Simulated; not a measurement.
Magnetic orders in NaFeAs

Start from NaFeAs (space group P4/nmm, No. 129; a = 3.8624 Å, c = 6.8562 Å; non-magnetic; a cell from a computed database, its experimental status unchecked).

Each order is relaxed in cell and atoms; arrows give the starting signs on the magnetic atoms.

The values are results of DFT with PBEsol, PAW potentials and a 420 eV plane-wave cutoff, no spin-orbit coupling, not measurements.

Notes on the quantities. space group: of the atoms, moments ignored.

| variant | volume per atom | largest site moment | space group |
|---|---|---|---|
| base | 17.05 Å³ | 0.00 μB | P4/nmm (No. 129) |
| ↑↓ start, q = (0, 0, 0), 6 atoms | 17.18 Å³ | 0.90 μB | P4/nmm (No. 129) |
| non-magnetic | 17.05 Å³ | – | P4/nmm (No. 129) |
| ↑↓↑↓ start, q = (1/2, 1/2, 1/2), 12 atoms | ___ | ___ | Cmme (No. 67) |
| ↑↓↓↑ start, q = (0, 0, 1/2), 12 atoms | ___ | 0.35 μB | P4/nmm (No. 129) |

Problem. What belongs in the blanks?

Solution. 
- ↑↓↑↓ start, q = (1/2, 1/2, 1/2), 12 atoms, volume per atom: 17.16 Å³
- ↑↓↑↓ start, q = (1/2, 1/2, 1/2), 12 atoms, largest site moment: 1.21 μB
- ↑↓↓↑ start, q = (0, 0, 1/2), 12 atoms, volume per atom: 17.07 Å³

The magnetic state is the one reached from the starting moments; the real material's order can differ, and small cells can't hold many antiferromagnetic ones. No phonon test of stability was made. Seeded moments were not kept for the base and ↑↓↓↑ start, q = (0, 0, 1/2), 12 atoms. Spin-polarised in the final run: ↑↓ start, q = (0, 0, 0), 6 atoms, ↑↓↑↓ start, q = (1/2, 1/2, 1/2), 12 atoms and ↑↓↓↑ start, q = (0, 0, 1/2), 12 atoms; the other runs are not.
